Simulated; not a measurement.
Relaxed 16-atom cells of (Al,Ga)N in the wurtzite type, of low symmetry and near-random order, with the end members in the same type and cell. Left out are ordered and sheared cells and those that changed their type; one cell stands for each fraction.

Level of theory: PBE (plane waves to 420 eV, PAW). Scalar-relativistic, without spin–orbit coupling; PBE gaps are too small against experiment.

| cell | fraction of Ga | volume (Å³/atom) |
|---|---|---|
| AlN | 0 | 10.64 |
| Al7GaN8 | 0.1250 | 10.78 |
| AlGaN2 | 0.5000 | withheld |
| AlGa7N8 | 0.8750 | 11.61 |
| GaN | 1 | 11.76 |

Problem. Fit y = y0 + (y1 − y0) x − b x (1 − x), with y0 and y1 the end rows to the rows shown by least squares, with x the second column and y the third, and predict the withheld row.

Solution. The fit gives b = 0.05, with a root-mean-square miss of 0.004 on the rows shown. At x = 0.5000 it predicts 11.19; the run gives 11.20, a miss of -0.01. The rows shown leave the straight line between the end members by no more than about 0.01 Å³/atom, the last digit of the table, so b isn't distinguishable from zero here: the volume is linear in the fraction of Ga to within this precision.
